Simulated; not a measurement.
The parent structure is HfO₂ (space group P4_2/nmc, No. 137; a = 3.605 Å, c = 5.265 Å).

Levels (PAW, earlier PAW set): PBE (420 eV, scalar-relativistic without spin-orbit coupling); r2SCAN (500 eV, scalar-relativistic without spin-orbit coupling); HSE06 (420 eV, no spin-orbit coupling).

At the geometry relaxed with PBE, these levels gave the following band gaps, in shuffled order: (a) 4.67 eV, (b) 5.20 eV, (c) 6.31 eV.

Problem. Match each gap to its level.

Solution. (a) PBE; (b) r2SCAN; (c) HSE06.

Single points use the geometry relaxed with PBE. The hybrid gap comes from the SCF mesh plus the semilocal run's edge points and a few special points and is an upper bound. With Hf present, leaving out spin-orbit coupling can change the band edges. No phonon test of stability was made. This is not the structure that HfO2 has at room temperature and ambient pressure.
